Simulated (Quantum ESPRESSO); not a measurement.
# Convergence series on a (001) slab of PbTe (cut from a parent of space group no. 225; 8 atoms in the cell)

```
CELL_PARAMETERS angstrom
      4.68119     0.00000     0.00000
     -4.68119     4.68119     0.00000
      0.00000     0.00000    19.69000
ATOMIC_POSITIONS crystal
  Pb 0.00000 0.00000 0.41798
  Pb 0.00000 0.50000 0.25394
  Pb 0.00000 0.00000 0.74606
  Pb 0.00000 0.50000 0.58202
  Te 0.00000 0.50000 0.41798
  Te 0.00000 0.00000 0.25394
  Te 0.00000 0.50000 0.74606
  Te 0.00000 0.00000 0.58202
```

Method: PBEsol, GBRV 1.5 ultrasoft (PBESOL) pseudopotentials (plane waves; Quantum ESPRESSO).

The starting cell has typed, rounded lattice constants, without a prior relaxation at this level. The slab is cut from that crystal, and its faces are unrelaxed. Its lattice was rescaled in the plane by a random factor within 2.5 % of one. Spin-orbit coupling is off. Spin polarisation is off, though cut faces can carry moments; a gap of a slab can lie between surface states.

Held fixed: ecutwfc = 40 Ry; occupations = smearing; smearing = marzari-vanderbilt; degauss = 0.0036749 Ry; mixing_mode = local-TF; potentials = {Pb: pb_pbesol_v1.uspp.F.UPF, Te: te_pbesol_v1.uspp.F.UPF}; K_POINTS = automatic 8 8 1 0 0 0; conv_thr = 1e-11 Ry; mixing_beta = 0.4.

ΔF is the free energy per atom less that of the last row (480 Ry).

The series runs over ecutrho = 80 Ry; 120 Ry; 160 Ry; 200 Ry; 240 Ry; 320 Ry; 400 Ry; 480 Ry.

Problem. From which setting on does the largest force stay within 0.005 eV/Å of the last one?

Solution. From ecutrho = 200 Ry on; the one before it is off by 0.016 eV/Å. The value it settles on is 0.559 eV/Å at this level of theory and with the other settings as held.

Problem. From which setting on does the gap on the mesh stay within 0.01 eV of the last one?

Solution. From ecutrho = 120 Ry on; the one before it is off by 0.023 eV. The value it settles on is 1.137 eV at this level of theory and with the other settings as held.

| ecutrho | ΔF (meV/atom) | largest force (eV/Å) | gap on the mesh (eV) | iterations |
|---|---|---|---|---|
| 80 Ry | -88.1 | 0.638 | 1.159 | 20 |
| 120 Ry | -5.8 | 0.569 | 1.138 | 19 |
| 160 Ry | -2.9 | 0.575 | 1.137 | 18 |
| 200 Ry | -0.20 | 0.560 | 1.137 | 19 |
| 240 Ry | -0.24 | 0.560 | 1.136 | 18 |
| 320 Ry | -0.03 | 0.559 | 1.137 | 18 |
| 400 Ry | 0.00 | 0.559 | 1.137 | 18 |
| 480 Ry | 0.00 | 0.559 | 1.137 | 18 |

Gaps are taken between levels on the mesh.
